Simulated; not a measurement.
Base system: BeSe in the zinc blende structure (space group F-43m, No. 216).

```yaml
crystal:
  lattice:
    - [0.00000, 2.58101, 2.58101]
    - [2.58101, 0.00000, 2.58101]
    - [2.58101, 2.58101, 0.00000]
  atoms:
    - { symbol: Se, position: [0.25000, 0.25000, 0.25000] }
    - { symbol: Be, position: [0.00000, 0.00000, 0.00000] }
```

Cartesian axes are those of the cell as printed.

Level of theory: plane-wave PAW DFT at the r2SCAN level (unnamed code 500 eV), without spin-orbit coupling.

One thing is altered: every lattice vector is stretched by 0.61 %; the atoms relax in the strained cell.

Task: Predict the stress tensor and what it implies for the stiffness.

Result: Stress of the strained cell less that of the base (GPa, compression positive):
```
  -1.40    0.00    0.00
   0.00   -1.40    0.00
   0.00    0.00   -1.40
```

Then B = −ΔP/(ΔV/V₀) with ΔV/V₀ = 0.0184 gives secant stiffness values (nonlinear terms included at this strain): B ≈ 76 GPa.

Whether these cells are dynamically stable was not tested.
